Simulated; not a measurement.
Consider a periodic stack without vacuum, rock-salt TiN (1 1 1) on Cu3N (1 1 1) (film strained to the substrate, started from cuts of the bulks and a machine-learned relaxation; slabs Cu18N5 and N12Ti12, which can lie off the formulas): substrate slab Cu18N5, film N12Ti12, surface cells [[0, -1], [1, -1]] and [[1, -2], [2, -1]], film strained by +4.0 and +4.0 %, outermost planes Cu/Cu and N/Ti as cut, which need not be the usual terminations and can put a slab off its formula. Its start:

```xyz
47
Lattice="5.4110 0.0000 0.0188 2.7055 4.6861 0.0036 -3.0641 -1.5938 22.5256" Properties=species:S:1:pos:R:3 pbc="T T T"
Cu     2.9195     3.4603     0.9621
Cu     5.4070     2.9565     0.9721
Cu     1.7470     0.7051     0.9273
N      1.5500     2.3728     1.9959
Cu     5.6650     1.4553     3.0691
Cu     2.9676     1.7082     3.0169
Cu     6.8025     3.9232     3.0617
N      4.2088     0.8035     4.1301
Cu     2.7821     0.1170     5.2152
Cu     0.0752    -0.0410     5.2407
Cu     4.2738     2.3745     5.2208
N      4.1840     3.9401     6.3214
Cu     2.8545     3.0816     7.3964
Cu     5.5624     3.1954     7.4022
Cu     1.4043     0.8009     7.4326
N      1.4680     2.3841     8.4999
Cu     5.4741     1.7370     9.6265
Cu     2.7565     1.5253     9.6203
Cu     6.9996     3.9651     9.5825
N      4.1817     0.8277    10.6324
Cu     3.0191    -0.3021    11.7815
Cu     0.4228     0.3201    11.7357
Cu     3.8867     2.4786    11.7418
N      3.4502    -0.7817    13.5703
N      0.7595     0.7977    13.5449
N      3.4529     2.3707    13.5812
N      2.5581     0.8027    15.7498
N     -0.1427     2.3551    15.7395
N     -0.1541    -0.7627    15.7428
N      1.6472     2.3649    18.0672
N      1.6459    -0.7604    18.0567
N     -1.0590     0.8015    18.0551
N     -1.9974    -0.7493    20.3891
N      0.7296     0.7748    20.4242
N      3.4499     2.3906    20.4418
Ti     1.6487     2.3573    14.4047
Ti     1.6553    -0.7608    14.3940
Ti    -1.0512     0.7956    14.3618
Ti    -1.9499    -0.7613    16.8085
Ti     0.7521     0.7995    16.8181
Ti     3.4586     2.3600    16.8235
Ti     2.5379     0.7937    19.1565
Ti    -0.1732     2.3730    19.1448
Ti    -0.1519    -0.7551    19.1557
Ti     1.5942     2.3683    21.3506
Ti     1.6592    -0.7515    21.4785
Ti    -1.1012     0.8084    21.3843
```

The start was prepared with a machine-learned potential, and the result is one local minimum, with the in-plane cell held and forces under 0.04 eV/Å; the film can end far from its bulk form.

All values below come from PBE (plane waves to 420 eV, PAW). Scalar-relativistic, without spin–orbit coupling; the runs are not spin-polarised; PBE gaps are too small against experiment. Its k-point mesh 6×6×1, Fermi–Dirac width 0.05 eV.

Task: Predict the relaxed interface.

Result: The interface area is 25.4 Å², the period is 23.05 Å and the heights between the nearest atoms of the two slabs at the two interfaces comes out as 1.81 and 1.99 Å. The Cu–Ti contacts across the interfaces within 1.22 times the sum of covalent radii is 21, mean 3.11 Å, the Cu–N contacts across the interfaces within 1.22 times the sum of covalent radii is 3, mean 1.89 Å and the estimate of the barrier is withheld, since the two interfaces are unlike.
